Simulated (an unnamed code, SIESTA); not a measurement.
## One structure in several programs: PbO2 (P4_2/mnm, 6 atoms in the cell)

Self-consistent single point.

```
CELL_PARAMETERS angstrom
      4.96000     0.00000     0.00000
      0.00000     4.96000     0.00000
      0.00000     0.00000     3.39000
ATOMIC_POSITIONS crystal
  Pb 0.00000 0.00000 0.00000
  Pb 0.50000 0.50000 0.50000
  O  0.30700 0.30700 0.00000
  O  0.80700 0.19300 0.50000
  O  0.19300 0.80700 0.50000
  O  0.69300 0.69300 0.00000
```

Shared settings, as the unnamed code writes them: kpoints.mp_grid.grid = 5 5 7; magnetization.spin_orbit = true; scf.occupations.method = gaussian; scf.occupations.width = 0.1 eV. Potentials and cutoffs stand in the table.

```csv
code,model,pressure without Pulay correction (GPa),largest force (eV/Å),cutoff
SIESTA,"GGA PBE with spin-orbit coupling, numerical atomic orbitals TZP, PseudoDojo PBE fully relativistic norm-conserving potentials (rewritten from UPF to PSML)",–,0.045,grid 400 Ry
unnamed code,"PBE with spin-orbit coupling, default PAW files",7.66,0.020,default
```

A dash marks a value that a program does not give, or that is left out as unsure.

The largest forces differ in size by about 0.025 eV/Å, but the programs disagree on their direction: on the O atom at (0.307, 0.307, 0), the unnamed code's force points towards the Pb atom at the origin and SIESTA's away from it. The vectors are thus further apart than their sizes suggest.

SIESTA uses small atom-centred bases, whose incompleteness enters pressures, forces and empty levels differently from a plane-wave cutoff.

The starting cell has typed, rounded lattice constants, without a prior relaxation at this level.

Keys are those of the unnamed code.
